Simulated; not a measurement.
**A computed series for CdGa2Se4: response to strain**

Consider CdGa₂Se₄ (space group I-4, No. 82; a = 5.7263 Å, c = 10.7810 Å). Axes: x, y, z lie along a, b, c of the conventional cell.

Strains are applied to the cell and any free atomic positions relax.

The values are results of an electronic-structure code, PBEsol, PAW, cutoff 420 eV, spin-orbit coupling left out, not measurements.

Notes on the quantities. pressure: mean of the normal stresses, compression positive.

```csv
variant,pressure,volume per atom,electron mass,band gap
base,0.00 GPa,25.25 Å³,"0.18 mₑ along c, 0.11 mₑ across (at Γ)",1.37 eV
uniaxial strain ε_zz = −3.00 %,1.25 GPa,24.49 Å³,"0.21 mₑ along z, 0.11 mₑ across (at Γ)",[?]
uniaxial strain ε_zz = −2.25 %,0.93 GPa,24.68 Å³,"0.20 mₑ along z, 0.11 mₑ across (at Γ)",1.41 eV
uniaxial strain ε_zz = −1.50 %,[?],24.87 Å³,"0.19 mₑ along z, 0.11 mₑ across (at Γ)",1.40 eV
uniaxial strain ε_zz = −0.75 %,0.30 GPa,25.06 Å³,"0.19 mₑ along z, 0.11 mₑ across (at Γ)",1.38 eV
```

Q: Complete the table.

A: 
- uniaxial strain ε_zz = −3.00 %, band gap: 1.42 eV
- uniaxial strain ε_zz = −1.50 %, pressure: 0.61 GPa

Masses are band curvatures over ±0.01 Å⁻¹ around the edge. No phonon test of stability was made.
